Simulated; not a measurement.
A bare W wire along [100], 5 atoms a period, relaxed period 3.486 Å, atoms relaxed at each strain.

```
strain  energy (meV a period)  axial force (nN)
------  ---------------------  ----------------
-0.015                   +4.0             -0.27
+0.015                   +2.3             +0.11
```

Calculation: PBE (plane waves to 420 eV, PAW). Mesh 1×1×20. No spin polarisation, so a magnetic state wasn't tested. It repeats along c; a and b span vacuum. An idealised model, cut from the bulk lattice. Symmetry and one short period hold its shape; lower forms weren't sought. Values not marked SOC lack spin–orbit coupling. Buckling under compression is shut out by symmetry and the short period. Energies are free energies at a Fermi–Dirac width of 0.05 eV, from the unstrained cell.

Task: Work out the axial stiffness dF/dε in two ways.

Result: From the forces: (+0.11 − (-0.27))/0.030 = 12.7 nN. From the energies: (E₊ + E₋)/(ε² c) = 0.0063 eV/(0.015² × 3.486 Å) = 8.03 eV/Å = 12.9 nN. The two agree to within 2 %.
